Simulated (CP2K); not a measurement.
# Converging the cutoff of the density grid: Cd (P-3m1, 2 atoms in the cell)

```
CELL_PARAMETERS angstrom
      2.97106     0.00000     0.00000
     -1.48553     2.57301     0.00000
      0.00000     0.00000     5.60314
ATOMIC_POSITIONS crystal
  Cd 0.33333 0.66667 0.25892
  Cd 0.66667 0.33333 0.75000
```

Computed with PBE, GPW, DZVP-MOLOPT-SR-GTH basis, GTH-PBE potentials (GTH_POTENTIALS) in CP2K.

Base settings: CUTOFF = 500 Ry; REL_CUTOFF = 40 Ry; SMEAR/METHOD = GAUSSIAN; SIGMA = 0.1 eV; KPOINTS/SCHEME = MONKHORST-PACK 5 5 2; GAMMA_CENTERED = T; XC_FUNCTIONAL = PBE; Cd/BASIS_SET = DZVP-MOLOPT-SR-GTH; Cd/POTENTIAL = GTH-PBE-q12; METHOD = GPW.

The second cell is the first with its lattice scaled by 0.98.

The mesh stays at the base's, so the ladder's end is converged at best in this setting alone.

Only quantities that move along the ladder and can be compared are tabulated.

The starting cell has typed, rounded lattice constants, without a prior relaxation at this level. Its lattice was rescaled by up to half a per cent. One atom was moved a little off its site on purpose. Values carry the incompleteness of an atom-centred basis. In the base run, with a pressure of about 5 GPa the cell is away from its equilibrium volume at this level. Without a gap this mesh is coarse (it stands for a supercell whose shortest vector is 11 Å).

| CUTOFF | free energy less the last step's (meV/atom) | energy of the compressed cell less the first (meV/atom) | largest difference of a force vector from the last step's (eV/Å) |
|---|---|---|---|
| 200 Ry | -0.18 | 59.34 | 0.040 |
| 220 Ry | -0.52 | 59.53 | 0.003 |
| 250 Ry | -0.58 | 58.87 | 0.002 |
| 280 Ry | -0.59 | 59.36 | 0.005 |
| 300 Ry | 0.00 | 59.16 | 0.005 |
| 350 Ry | 0.09 | 59.19 | 0.008 |
| 400 Ry | 0.08 | 59.17 | 0.001 |
| 450 Ry | -0.03 | 59.20 | 0.001 |
| 500 Ry | 0.17 | 59.12 | 0.006 |
| 550 Ry | 0.03 | 59.27 | 0.004 |
| 600 Ry | -0.03 | 59.20 | 0.001 |
| 750 Ry | -0.05 | 59.02 | 0.001 |
| 1000 Ry | 0.05 | 59.18 | 0.000 |
| 1200 Ry | 0.00 | 59.19 | 0.000 |

Coarsest CUTOFF that holds the energy of the compressed cell less the first within 0.2 meV/atom of the last step, with all finer ones: 280 Ry; the step before is off by 0.32 meV/atom.

Coarsest CUTOFF that holds the forces within 0.01 eV/Å of the last step, with all finer ones: 220 Ry; the step before is off by 0.040 eV/Å.

Left out of this page: 1 run of the series unsound by tests on forces, stress, charge or solver warnings.
